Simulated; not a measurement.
Time series of an NVE run of InSb (zinc blende), cell In32Sb32, begun in the crystal structure, held at fixed volume [in the run: it stayed crystalline; density 5.53 g/cm³, volume +4 % from the start crystal's]. Calculation: PBE (plane waves, PAW, Γ point only). Free energies are counted from the first row's. On the run's last frame a denser k-mesh moved the forces by 0.042 eV/Å rms, the static pressure by -0.73 GPa and the free energy by -71 meV/atom, which is about how far such values are converged.

```csv
t (fs),F − F0 (eV),E_kin (eV),P (GPa)
0.0,0.000,2.890,1.99
60.0,0.824,2.068,2.09
120.0,0.415,2.476,1.98
180.0,0.623,2.268,1.97
240.0,0.933,1.958,1.86
300.0,0.732,2.159,1.92
360.0,0.767,2.125,2.04
420.0,0.493,2.398,2.04
480.0,0.413,2.478,2.05
540.0,0.319,2.572,1.96
600.0,0.984,1.908,1.98
660.0,0.446,2.445,1.93
720.0,0.790,2.101,1.97
780.0,0.641,2.250,1.93
840.0,0.718,2.174,1.99
900.0,0.465,2.426,2.01
960.0,0.795,2.097,2.04
1020.0,0.378,2.513,1.96
1080.0,0.592,2.299,1.93
1140.0,0.794,2.098,1.92
1200.0,0.668,2.223,1.95
1260.0,0.856,2.035,1.96
1320.0,0.687,2.205,2.01
1380.0,0.214,2.677,2.02
1440.0,0.671,2.222,2.07
1500.0,0.415,2.476,2.00
1560.0,0.693,2.198,1.95
1620.0,0.984,1.908,1.89
1680.0,0.618,2.273,1.90
1740.0,0.787,2.106,1.99
1800.0,0.642,2.249,2.03
1860.0,0.438,2.454,2.07
1920.0,0.351,2.540,2.03
1980.0,0.561,2.331,2.00
2040.0,0.499,2.392,1.94
2100.0,0.926,1.966,1.92
2160.0,0.970,1.922,1.89
2220.0,0.780,2.112,1.93
2280.0,0.567,2.324,1.97
2340.0,0.443,2.448,2.00
2400.0,0.342,2.549,2.09
2460.0,0.628,2.263,2.03
2520.0,0.716,2.176,1.99
2580.0,0.617,2.275,1.97
2640.0,0.811,2.080,1.92
2700.0,0.865,2.027,1.97
2760.0,0.451,2.439,1.95
2820.0,0.861,2.032,2.02
2880.0,0.241,2.650,2.04
2940.0,0.373,2.518,2.04
3000.0,0.764,2.128,1.99
3060.0,0.753,2.139,1.95
3120.0,0.987,1.906,1.93
3180.0,0.599,2.292,1.94
3240.0,0.582,2.309,2.05
3300.0,0.215,2.675,2.02
3360.0,0.739,2.153,2.03
3420.0,0.602,2.289,1.95
3480.0,0.738,2.154,1.94
3540.0,0.903,1.990,1.98
3600.0,0.367,2.524,1.93
3660.0,0.882,2.010,1.96
3720.0,0.749,2.142,1.93
3780.0,0.347,2.544,2.01
3840.0,0.688,2.205,2.08
3900.0,0.363,2.529,2.04
3960.0,0.564,2.327,1.98
4020.0,0.834,2.057,1.86
```

**Question.** Estimate the mean temperature and pressure of the run and judge its energy conservation.

**Answer.** With 3N − 3 = 189 degrees of freedom, T = 2⟨E_kin⟩/((3N − 3)k_B) = 278 ± 1 K over all steps; mean pressure 1.98 GPa; F + E_kin drifts by 0.00 meV/atom per ps, negligible against the kinetic energy of 35 meV/atom.
